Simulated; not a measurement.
Results of PBE-D3(BJ) (PAW) for PbI2 (P3m1, No. 156, 15 atoms in the cell; start mp-567199).

Numerical settings: plane-wave cutoff 500 eV, 12×12×2 k mesh (along the axes of the cell as run), Fermi–Dirac smearing 0.05 eV, scalar-relativistic PAW data made under PBE.

Cell (relaxed at this level):

```
CELL_PARAMETERS angstrom
      4.55590     0.00000     0.00000
     -2.27795     3.94553     0.00000
      0.00000     0.00000    34.96640
ATOMIC_POSITIONS crystal
  Pb 0.00000 0.00000 0.85301
  Pb 0.33333 0.66667 0.45285
  Pb 0.33333 0.66667 0.65253
  Pb 0.33333 0.66667 0.25315
  Pb 0.33333 0.66667 0.05343
  I  0.66667 0.33333 0.10753
  I  0.66667 0.33333 0.70662
  I  0.00000 0.00000 0.19907
  I  0.33333 0.66667 0.79893
  I  0.66667 0.33333 0.50693
  I  0.00000 0.00000 0.99936
  I  0.66667 0.33333 0.30722
  I  0.66667 0.33333 0.90712
  I  0.00000 0.00000 0.39878
  I  0.00000 0.00000 0.59844
```

What does this level give for the band gap?


* **band gap**: 2.19 eV (on the SCF k mesh)

Note: the relaxation could not lower the start's symmetry, so the cell can be a saddle point above a distorted one.

Spin–orbit coupling is not included; with these elements it can move the gap by several tenths of an eV or more.

The computed numbers hold no vibrational or temperature effects.

Computing time: around 60 core-minutes (rough).

A start named mp-… is a Materials Project structure, which need not be a measured phase.

The program is a quantum-chemistry and plane-wave code.
